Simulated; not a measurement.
A run: CsSnBr3 with a change (pressure 3 GPa); DFT with r2SCAN, PAW potentials and a 500 eV plane-wave cutoff, no SOC.

Input:

Input:
```yaml
crystal:
  lattice:
    - [5.7134450311, 0, 0]
    - [0, 5.7134450311, 0]
    - [0, 0, 5.7134450311]
  atoms:
    - { symbol: Cs, position: [0, 0, 0] }
    - { symbol: Sn, position: [0.5, 0.5, 0.5] }
    - { symbol: Br, position: [0, 0.5, 0.5] }
    - { symbol: Br, position: [0.5, 0.5, 0] }
    - { symbol: Br, position: [0.5, 0, 0.5] }
basis: { ecutwfc: 500, ecutrho_ratio: 4, xc_grid: 4, fft_grid_basis: typed }
kpoints: { mp_grid: { grid: [6, 6, 6] } }
hamiltonian:
  xc: r2scan
  dispersion: none
  pseudopotentials: { kind: paw }
scf: { occupations: { method: fermi_dirac, width: 0.05 } }
relax: { f_tol: 0.01, max_steps: 60, cell: { stress_tol: 0.02, p_target: 3.0 } }
output: { forces: true, stress: true }
checkpoint: { write: state.ck, write_every: 1000 }
```

Output (explanatory and most iteration lines left out):

```
Relaxation: its limit of steps is 60 (relax.max_steps)
Pseudopotential: Cs, paw, valence charge 9
Pseudopotential: Sn, paw, valence charge 14
Pseudopotential: Br, paw, valence charge 7
Crystal: 5 atoms, lattice volume = 186.507 Å³
Basis set: ecut = 500 eV, 4729 PW (Γ), exchange–correlation on 180×180×180 points (64 copies of the dense FFT grid, shifted against one another)
Bands: 27, of which v1, the nominal top of the filled ones, is band 22 counted from 1 (21 counted from 0)
Symmetry: 48 space group operations
Space group: Pm-3m (ITA 221), of the structure as read, at distance tolerance 5.7e-5 Å
k-points: 20 of 216
Functional: x = r2scan, c = r2scan; τ floored in thin density (d = 2e-4 eV/Å³)
SCF iter   1: F=—  HF=-20109.844449 eV  |F-HF|=—  |Δ(HF+E_count)|=         —  Δρ=3.11e-3  dr2=2.85e-2  dr2_τ=7.52e-3  ethr=1.77e-3  ⟨swp⟩=7.5  Hψ=2794  notcnv=0
SCF iter   2: F=—  HF=-20109.870506 eV  |F-HF|=—  |Δ(HF+E_count)|=   2.61e-2  Δρ=1.63e-3  dr2=9.12e-3  dr2_τ=1.44e-4  ethr=6.48e-5  ⟨swp⟩=2.0  Hψ=1231  notcnv=0  defer=9
SCF 1 converged in 7 iterations: F = -20109.868898 eV  dr2 = 7.52e-9
relax step   1: F+E_penalty+E_count = -20109.86889824 eV  Δ(F+E_penalty+E_count) = +0.000e0 eV  max|allowed force component| = 1.616e-29 eV/Å  Δτ_max = 0.0000 Å  P = +1.510 GPa  Ω = 186.507 Å³  (7 SCF iters, dr2 threshold 1.00e-7 eV, accepted)
[... steps on the carried basis left out ...]
relax step   5: F+E_penalty+E_count = -20109.74733178 eV  Δ(F+E_penalty+E_count) = +6.762e-4 eV  max|allowed force component| = 2.004e-29 eV/Å  Δτ_max = 0.0000 Å  P = +2.997 GPa  Ω = 177.755 Å³  stress off target by 2.77e-3 GPa  SCF on the basis re-selected at this cell (its energy is not comparable with the rows above)  (5 SCF iters)
SCF converged after 5 iterations
Free energy (F): -20109.747332 eV
Internal energy: -20109.746008 eV  (E = F + TS)
E sigma→0 (E₀):  -20109.746670 eV
Entropy (-TS):   -0.001323 eV (-0.265 meV/atom)
Fermi energy:    6.319674 eV
--- Forces (eV/Å), atoms counted from 1 ---
  atom   1  Cs     0.00000000     0.00000000     0.00000000
  atom   2  Sn    -0.00000000    -0.00000000    -0.00000000
  atom   3  Br    -0.00000000     0.00000000    -0.00000000
  atom   4  Br     0.00000000     0.00000000     0.00000000
  atom   5  Br     0.00000000    -0.00000000    -0.00000000
--- Stress (GPa, compression-positive) ---
        2.997229       0.000000       0.000000
        0.000000       2.997229       0.000000
        0.000000       0.000000       2.997229
  P = ⅓ Tr σ = 2.9972 GPa (29.972 kbar)
--- Relaxed structure (4 steps of the walk, 4 accepted, 1 SCFs on fresh bases) ---
  cell:  # Å, volume = 177.7551 Å³
    - [5.622645780337505, 4.975319023000359e-34, 0.0]
    - [4.975319023000359e-34, 5.622645780337505, 0.0]
    - [0.0, 0.0, 5.622645780337505]
  atoms:
    - { symbol: Cs, position: [-7.881172058179884e-35, 8.778315948161496e-37, 1.6503233982440142e-36] }
    - { symbol: Sn, position: [0.49999999999999994, 0.49999999999999994, 0.49999999999999994] }
    - { symbol: Br, position: [1.1078234726593725e-35, 0.49999999999999994, 0.49999999999999994] }
    - { symbol: Br, position: [0.49999999999999994, 0.49999999999999994, -1.8610029810256938e-36] }
    - { symbol: Br, position: [0.49999999999999994, -2.2823621465175254e-36, 0.49999999999999994] }
```

The mesh was chosen for an insulator and is coarse for the gapless case. Load acts through the strain it causes; cell and atoms are relaxed under it. Stability against distortions was not tested. The final runs are not spin-polarised. The cell was made from CsSnBr$_{3}$ in the cubic perovskite structure (space group Pm-3m, No. 221) by this change: pressure 3 GPa. Many cubic perovskites are stable only at high temperature; tilts and polar distortions were not tested.
